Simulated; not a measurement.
Starting structure for CH4 on graphene, one in a 3x3 cell, started at the site 'hollow C-C-C-C-C-C'.

```
CELL_PARAMETERS angstrom
      7.39946     0.00000     0.00000
     -3.69973     6.40812     0.00000
      0.00000     0.00000    19.00000
ATOMIC_POSITIONS crystal
  C  0.11111 0.22222 0.50000
  C  0.11111 0.55556 0.50000
  C  0.11111 0.88889 0.50000
  C  0.44444 0.22222 0.50000
  C  0.44444 0.55556 0.50000
  C  0.44444 0.88889 0.50000
  C  0.77778 0.22222 0.50000
  C  0.77778 0.55556 0.50000
  C  0.77778 0.88889 0.50000
  C  0.22222 0.11111 0.50000
  C  0.22222 0.44444 0.50000
  C  0.22222 0.77778 0.50000
  C  0.55556 0.11111 0.50000
  C  0.55556 0.44444 0.50000
  C  0.55556 0.77778 0.50000
  C  0.88889 0.11111 0.50000
  C  0.88889 0.44444 0.50000
  C  0.88889 0.77778 0.50000
  C  0.00000 0.33333 0.59789
  H  0.13920 0.33333 0.57895
  H  0.00000 0.47253 0.57895
  H  0.86080 0.19413 0.57895
  H  0.00000 0.33333 0.65526
```

Computed with PBE with D3(BJ) dispersion (plane waves to 420 eV, PAW).

Slab: 23 atoms; k 4x4x1, smearing 0.05 eV, dipole-corrected; 1 atoms held, the rest relaxed; no symmetry held; no spin, no spin-orbit, no U. Held atoms (counted from 1): 5.

### Question
Which atoms move most when this structure relaxes, how far, and what energy is gained?

### Answer
the energy falls by 5.98 eV. At the end no host atom lies within bonding distance. In D3-corrected PBE it is, or lies within 0.03 eV of, the lowest of the starts that converged. Moves over a fifth of the largest (Å, atoms counted from 1):

```tsv
atom	Δx	Δy	Δz
H23	-0.02	-0.02	1.60
C19	-0.01	-0.02	1.59
H20	-0.01	0.00	1.58
H21	-0.03	-0.03	1.58
H22	0.00	-0.03	1.58
```

Path of the relaxation:

```
step  E − E_final (eV)  largest force component (eV/Å)
----  ----------------  ------------------------------
1                5.979                           7.548
3                1.361                           1.550
4                0.729                           1.349
6                0.194                           0.594
7                0.081                           0.284
9                0.003                           0.119
11               0.001                           0.011
13               0.000                           0.003
```
